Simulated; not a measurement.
## Carrier properties of LiNbO$_{3}$ (R-3c)

Input:

```xyz
10
Lattice="2.5912 1.4960 4.5491 -2.5912 1.4960 4.5491 0.0000 -2.9921 4.5491" Properties=species:S:1:pos:R:3 pbc="T T T"
Li     0.0000     0.0000     3.4118
Li     0.0000     0.0000    10.2355
Nb     0.0000     0.0000     6.8237
Nb     0.0000     0.0000     0.0000
O     -0.6239    -1.4960     5.6864
O      0.6239     1.4960     7.9609
O      1.6076     0.2077     5.6864
O     -1.6076    -0.2077     7.9609
O     -0.9836     1.2884     5.6864
O      0.9836    -1.2884     7.9609
```

Calculation: PBEsol, rigid bands (plane waves, PAW, scalar-relativistic). How the cell was made: cell and atoms relaxed with PBEsol.

```json
{
 "band_gap": "2.55 eV",
 "electron conductivity mass (300 K, dilute)": "0.71 (x), 0.71 (y), 0.47 (z) mₑ",
 "hole conductivity mass (300 K, dilute)": "2.8 (x), 2.8 (y), 2.5 (z) mₑ",
 "effective density of states N_c (300 K)": "9.6e19 cm⁻³",
 "effective density of states N_v (300 K)": "5.4e20 cm⁻³",
 "density_of_states_mass_electrons": "2.4 mₑ",
 "density_of_states_mass_holes": "7.7 mₑ",
 "Seebeck coefficient, n-type 1e19 cm⁻³, 300 K": "-421 μV/K",
 "best n-type power factor at 300 K for τ = 10 fs (best axis; densities from 1e16 to 1e21 cm⁻³ tried, whether or not they can be reached)": "42 μW/(cm·K²) at 3e20 cm⁻³",
 "Seebeck coefficient, p-type 1e19 cm⁻³, 300 K": "546 μV/K"
}
```

Rigid bands; masses and Seebeck coefficients take one relaxation time τ for all states and one kind of carrier; polarons and phonon drag are left out. Spin-orbit coupling is left out; where it splits the top of the valence band, N_v and the p-type Seebeck coefficient come out somewhat high without it.

Formula and space group known from diffraction (Crystallography Open Database), not checked to be the room-temperature form: LiNbO3 (R-3c).
